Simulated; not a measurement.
## The (111) surface of zinc-blende ZnSe in its 1x1 cell (cut with top plane Zn, bottom plane Se), relaxed from an ideal cut (the real face may reconstruct), with unlike faces, outermost plane spacing 0.83 Å in the ideal cut, from a spin-polarised start

The numbers are results of PBE (plane waves to 420 eV, PAW), not measurements.

Slab: 8 atoms, Se4Zn4, 10.8 Å thick at the start; k 7x7x1, smearing 0.025 eV, dipole-corrected; all atoms relaxed; start symmetry kept, larger cells not searched; spin-polarised from one start with parallel moments (other orders not tried), no spin-orbit, no U. The slab shows no gap over 0.04 eV on its mesh. The starting moment vanished.

```
Quantity                                                                     Result
-----------------------------------------------------------  ----------------------
surface energy (mean of two unlike faces)                                 0.88 J/m²
surface energy before relaxation (mean of two unlike faces)               1.03 J/m²
work function of the top face                                               2.49 eV
energy released by relaxation                                               0.26 eV
cost                                                         roughly 4 core-minutes
```
